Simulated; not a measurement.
Sb: response to strain

The parent structure is Sb in the fcc (Cu type) structure (space group Fm-3m, No. 225; a = 4.7143 Å; relaxed with 0.1 eV smearing). Axes: x, y, z lie along the cube axes.

Strains are applied to the cell and any free atomic positions relax.

Method: PBEsol, spin-orbit coupling left out.

Candidates:
(a) isotropic strain +2.84 %
(b) uniaxial strain ε_yy = +2.17 %
(c) tensor shear ε_yz = +0.48 %

Notes on the quantities. energy relative to the base: free energy F.

Question: Order them by energy relative to the base, lowest first.

Answer: (c) tensor shear ε_yz = +0.48 % (+0.1 meV/atom), (b) uniaxial strain ε_yy = +2.17 % (+2.1 meV/atom), (a) isotropic strain +2.84 % (+36 meV/atom)

Whether these cells are dynamically stable was not tested. This is not the structure that Sb has at room temperature and ambient pressure.
